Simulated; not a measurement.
One structure in several materials: armchair ribbon, 0.64 to 0.66 nm wide, bare edges, edge moments started opposed. The moments vanished in all four runs, so the gaps are those of non-magnetic states. Model cells with vacuum, each cut from its own PBE crystal and relaxed in the symmetry of the start. Spin was allowed only where a name says so.

Candidates: WSe2 (2H monolayer), spin-polarised, net moment 0.0 μB; MoS2 (2H monolayer), spin-polarised, net moment 0.0 μB; WS2 (2H monolayer), spin-polarised, net moment 0.0 μB; MoSe2 (2H monolayer), spin-polarised, net moment 0.0 μB. Scalar-relativistic, no spin-orbit coupling.

Question: Order them by gap (lowest first) at the level PBE.

Answer: WSe2 (2H monolayer), spin-polarised, net moment 0.0 μB (0.12 eV), MoSe2 (2H monolayer), spin-polarised, net moment 0.0 μB (0.18 eV), WS2 (2H monolayer), spin-polarised, net moment 0.0 μB (0.47 eV), MoS2 (2H monolayer), spin-polarised, net moment 0.0 μB (0.52 eV)
